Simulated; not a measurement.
```yaml
crystal:
  lattice:
    - [21.50000, 0.00000, 0.00000]
    - [0.00000, 21.50000, 0.00000]
    - [0.00000, 0.00000, 3.26913]
  atoms:
    - { symbol: Li, position: [0.25493, 0.42951, 0.50000] }
    - { symbol: Li, position: [0.25493, 0.57049, 0.50000] }
    - { symbol: Li, position: [0.34288, 0.34288, 0.00000] }
    - { symbol: Li, position: [0.34152, 0.50000, 0.00000] }
    - { symbol: Li, position: [0.34288, 0.65712, 0.00000] }
    - { symbol: Li, position: [0.42951, 0.25493, 0.50000] }
    - { symbol: Li, position: [0.42040, 0.42040, 0.50000] }
    - { symbol: Li, position: [0.42040, 0.57960, 0.50000] }
    - { symbol: Li, position: [0.42951, 0.74507, 0.50000] }
    - { symbol: Li, position: [0.50000, 0.34152, 0.00000] }
    - { symbol: Li, position: [0.50000, 0.50000, 0.00000] }
    - { symbol: Li, position: [0.50000, 0.65848, 0.00000] }
    - { symbol: Li, position: [0.57049, 0.25493, 0.50000] }
    - { symbol: Li, position: [0.57960, 0.42040, 0.50000] }
    - { symbol: Li, position: [0.57960, 0.57960, 0.50000] }
    - { symbol: Li, position: [0.57049, 0.74507, 0.50000] }
    - { symbol: Li, position: [0.65712, 0.34288, 0.00000] }
    - { symbol: Li, position: [0.65848, 0.50000, 0.00000] }
    - { symbol: Li, position: [0.65712, 0.65712, 0.00000] }
    - { symbol: Li, position: [0.74507, 0.42951, 0.50000] }
    - { symbol: Li, position: [0.74507, 0.57049, 0.50000] }
```

Method: PBE (plane waves to 420 eV, PAW). Mesh 1×1×18. No spin polarisation. One-dimensional cell, images about 11 Å apart. A model structure. It keeps the symmetry and period of its start, so it need not be a minimum against all distortions. Buckling under compression is shut out by symmetry and the short period.

Problem. Say what this body is, and give its properties.

Solution. Bare Li wire along [100], 21 atoms a period. An idealised model, cut from the bulk lattice.
```
Quantity                                                                                                               Value
--------------------------------------------------------------------  ------------------------------------------------------
largest distance between nuclei across the axis                                                                      10.97 Å
energy over the bulk Li                                                                                        +198 meV/atom
PBE gap                                                                                                 none (under 0.01 eV)
crossings of the Fermi level between Γ and the zone edge (49 points)  11, each for both spins (ideal conductance 11 × 2e²/h)
work function (PBE)                                                                                                  2.94 eV
axial stiffness dF/dε                                                                                                  35 nN
```
